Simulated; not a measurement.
Data:

```
Ge
1.0
   -0.02533     2.81896     2.81896
    2.81896    -0.02533     2.81896
    2.81896     2.81896    -0.02533
Ge
2
Direct
  0.99932   0.99932   0.99932
  0.25068   0.25068   0.25068
```

Method: PBE with spin-orbit coupling, rigid bands (plane waves, PAW). Condition of this run: uniaxial stress along [111] of 1.4 GPa (compression positive) (the target of the relaxation). Cell: cell and atoms relaxed with PBEsol, then loaded as said.

**Question.** Is this a good metal at this level?

**Answer.** No. No gap shows, but r2SCAN opens one on the same cell, so the missing gap may be the functional's error (that test had no spin-orbit coupling). N(E_F) = 0.0174 states/eV a cell at 300 K and the Drude plasma energy along the best axis is 0.40 eV, several times under that of a simple or noble metal.
